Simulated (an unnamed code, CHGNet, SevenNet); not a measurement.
# AlB2-type YSi2: properties by level of theory

The cell is the ideal one with every silicon site filled. The real AlB2-type yttrium silicide has silicon vacancies, so its lattice constants differ from these.

| level (code) | equilibrium lattice constant a (Å) | c axis length (Å) |
|---|---|---|
| CHGNet 0.3.0 | (withheld) | 3.995 |
| SevenNet-0 | 4.108 | (withheld) |
| LDA (unnamed code) | (withheld) | (withheld) |
| PBEsol (unnamed code) | 4.065 | 3.896 |
| PBE-D3(BJ) (unnamed code) | (withheld) | 3.886 |
| PBE-D4 (unnamed code) | 4.061 | 3.894 |

Q: Fill in the missing entries.

A: 
- CHGNet 0.3.0, equilibrium lattice constant a (Å): 4.086
- SevenNet-0, c axis length (Å): 3.954
- LDA (unnamed code), equilibrium lattice constant a (Å): 4.032
- LDA (unnamed code), c axis length (Å): 3.866
- PBE-D3(BJ) (unnamed code), equilibrium lattice constant a (Å): 4.055

Caveats: the relaxation could not lower the start's symmetry, so the cell can be a saddle point above a distorted one (CHGNet 0.3.0, SevenNet-0, LDA, PBEsol, PBE-D3(BJ), PBE-D4). The unnamed code's density-functional and Hartree–Fock values are scalar-relativistic unless marked +SOC, with PAW data made under PBE.
